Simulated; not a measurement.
Given:

```xyz
19
Lattice="3.8589 -3.8589 -4.2691 -3.8589 3.8589 -4.2691 3.8589 3.8589 4.2691" Properties=species:S:1:pos:R:3 pbc="T T T"
Ti     1.9294     1.9294    -2.6641
Ti     1.9294     1.9294     2.0951
Ti     1.9294     5.7883     1.9859
Ti     1.9294    -1.9294    -2.2832
Pb    -0.1578    -0.1578    -4.3674
Pb     0.1578     0.1578    -8.6366
Pb     4.0167    -0.1578    -4.3674
Pb    -0.1578     4.0167    -4.3674
O      1.9294     1.9294    -4.6377
O      5.7883     1.9294    -0.4854
O     -1.9294     1.9294    -4.7546
O      1.9294    -0.0007    -2.5626
O     -1.9294     3.8829    -2.6095
O      1.9294     3.8349     1.6596
O      1.9294     3.8596    -2.5626
O     -0.0007     1.9294    -2.5626
O      3.8829    -1.9294    -2.6095
O      3.8596     1.9294    -2.5626
O      3.8349     1.9294     1.6596
```

Spin-polarised, with starting moments of sign Ti+ Ti+ Ti0 Ti0 Pb+ Pb+ Pb+ Pb+ O0 O0 O0 O+ O+ O+ O+ O+ O+ O+ O+.

All numbers come from PBEsol/PAW, no spin-orbit coupling, earlier PAW set. Settings: 5×5×5 k-points, 0.01 eV Fermi–Dirac smearing.

Q: Predict the gap of the supercell and pressure.

A: The gap of the supercell is zero and the pressure comes out as -1.8 GPa.

Other magnetic orders, which the real material may have, were not ruled out. The cell is small, so the values are those of an ordered compound at a high defect concentration; dilute-limit values will differ. The mesh was chosen for an insulator and is coarse for the gapless case. The defect started on the symmetric site and kept its symmetry, so it may sit on a saddle. With Pb present, leaving out spin-orbit coupling can change the band edges. Starting moments died away, wholly or in part, for O vacancy; another magnetic solution may exist. No Hubbard U is applied, and correlation can decide whether such a compound is a metal. The cell was made from PbTiO3 (space group P4mm, No. 99) by this change: O vacancy. The defect cell is spin-polarised and ends with 0.0 μB.
